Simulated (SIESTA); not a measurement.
## Several settings converged on Tl (P-3m1, 2 atoms in the cell)

```xyz
2
Lattice="1.7248 -2.9875 0.0000 1.7248 2.9875 0.0000 0.0000 0.0000 5.5034" Properties=species:S:1:pos:R:3 pbc="T T T"
Tl     1.7248     0.9958     1.4259
Tl     1.7248    -0.9958     4.1276
```

Base method: GGA PBE, numerical atomic orbitals TZP, PseudoDojo PBE standard norm-conserving potentials (rewritten from UPF to PSML) (SIESTA 5.4.2).

Base settings: XC.functional = GGA; XC.authors = PBE; potentials = PseudoDojo PBE standard; PAO.BasisSize = TZP; PAO.EnergyShift = 0.01 Ry; MeshCutoff = 400 Ry; kgrid.MonkhorstPack = 5 5 3; OccupationFunction = MP; OccupationMPOrder = 0; ElectronicTemperature = 1160.45 K.

Core times come from one kind of shared machine, to one figure; runs under 30 s give none.

**The k-point mesh at a smearing width of 0.02 eV**

In this ladder: ElectronicTemperature = 232.09 K.

Only quantities that move along the ladder and can be compared are tabulated.

```csv
kgrid.MonkhorstPack,free energy less the last step's (meV/atom),pressure (GPa),largest difference of a force vector from the last step's (eV/Å),core time / last (rough)
4 4 2,51.78,5.84,0.042,0.1
5 5 3,14.60,3.89,0.062,0.2
6 6 3,25.21,3.60,0.050,0.2
7 7 4,35.31,3.96,0.209,0.2
8 8 5,17.09,4.18,0.015,0.2
12 12 7,2.80,3.81,0.022,0.3
15 15 8,1.48,3.86,0.009,0.4
21 21 12,0.00,3.86,0.000,1
```

Coarsest kgrid.MonkhorstPack that holds the pressure within 1 GPa of the last step, with all finer ones: 5 5 3, at about 0.2 of the last step's time; the step before is off by 2.0 GPa.

State of the free energy at the end of the ladder: still drifting one way, by 2.8 meV/atom over the last two steps, so the last step is no safe reference.

**The width of Fermi-Dirac smearing**

In this ladder: kgrid.MonkhorstPack = 8 8 5; OccupationFunction = FD; OccupationMPOrder = default.

Narrow widths need finer meshes than wide ones, so the last steps can hold mesh noise.

Only quantities that move along the ladder and can be compared are tabulated; pressure and forces are left out, as mesh noise rules them at narrow widths.

```csv
ElectronicTemperature,free energy less the last step's (meV/atom)
11604.5 K,-748.90
5802.26 K,-196.37
3481.36 K,-68.63
2320.9 K,-26.36
1160.45 K,0.00
```

Widest ElectronicTemperature that holds the free energy within 5 meV/atom: not settled: the last two steps still differ by 26 meV/atom, over half the tolerance, so the ladder does not show it.

**The SCF threshold**

In this ladder: SCF.DM.Tolerance = default; SCF.DM.Converge = false; SCF.H.Converge = false; SCF.FreeE.Converge = true.

The mesh stays at the base's, so the ladder's end is converged at best in this setting alone.

Only quantities that move along the ladder and can be compared are tabulated.

```tsv
SCF.FreeE.Tolerance	free energy less the last step's (meV/atom)	core time / last (rough)
1.0E-01 eV	1.06	–
1.0E-02 eV	1.06	–
1.0E-03 eV	0.00	0.2
1.0E-05 eV	0.00	0.2
1.0E-07 eV	0.00	0.2
1.0E-10 eV	0.00	0.2
1.0E-12 eV	0.00	1
```

Coarsest SCF.FreeE.Tolerance that holds the free energy within 0.5 meV/atom of the last step, with all finer ones: 1.0E-03 eV, at about 0.2 of the last step's time; the step before is off by 1.1 meV/atom.

On the base run: the starting cell has typed, rounded lattice constants, without a prior relaxation at this level. Its lattice was rescaled by up to half a per cent. One atom was moved a little off its site on purpose. Values carry the incompleteness of an atom-centred basis. In the base run, with a pressure of about 4 GPa the cell is away from its equilibrium volume at this level. Without a gap this mesh is coarse (it stands for a supercell whose shortest vector is 17 Å).

Left out of this page: 2 runs of the series outside the window shown, repeating another row's setting, or not comparable.
